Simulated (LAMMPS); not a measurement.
MD of Pt (fcc) at zero pressure, 2048 atoms, as a crystal; each row is its own run.

Method: classical MD, pair style meam, file library.meam (library.meam-Pt), run in LAMMPS.

```csv
T (K),volume (Å³/atom)
200,15.131
300,15.152
1220,15.236
1530,15.267
1840,15.318
```

Q: Fit a straight line, y = a + b x, to these rows (x is the first column, y the second) and predict the run at x = 920.

A: Least squares gives a = 15.113 and b = 0.0001061. At x = 920 the fit predicts 15.210 Å³/atom. The run itself gave 15.2117 ± 0.0005 Å³/atom, so the fit is very slightly low.

Caution: the potential MEAM library.meam-Pt is a first-neighbour MEAM set with a 4 Å cutoff, used here without a parameter file and away from the static properties it was fitted to.

Caution (row 1840): this crystal lies over the melting point of about 1540 K that MEAM library.meam-Pt gives, so it is superheated.
